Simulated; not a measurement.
The reference is TaN (space group P-6m2, No. 187).

```xyz
2
Lattice="2.9501 0.0000 0.0000 -1.4750 2.5548 0.0000 0.0000 0.0000 2.8977" Properties=species:S:1:pos:R:3 pbc="T T T"
Ta     0.0000     0.0000     1.4489
N      1.4750     0.8516     0.0000
```

Cartesian axes are those of the cell as printed.

Method: PBE, spin-orbit coupling left out, earlier PAW set.

For the base:

- Band gap: zero
- Pressure: 0.0 GPa
- Shortest interatomic distance: 223.6 pm

Perturbation: tensile biaxial strain of 0.85 % in the plane normal to [001], as in epitaxy on a mismatched substrate; the out-of-plane cell vector and the atoms relax.

What does the calculation give for the band gap after the change?

The band gap is still zero.

How does this affect the pressure?

The pressure (mean of the normal stresses, compression positive) goes from zero to -4.3 GPa.

What happens to the shortest interatomic distance?

The shortest interatomic distance goes up by 0.8 pm (223.6 pm → 224.4 pm).

A case with no gap was solved on a k-mesh chosen for an insulator, which is coarse for it. With Ta present, leaving out spin-orbit coupling can change the band edges. Whether these cells are dynamically stable was not tested. The final runs are not spin-polarised. This is not the structure that TaN has at room temperature and ambient pressure. The zero or small gap of TaN can change with the level of theory.
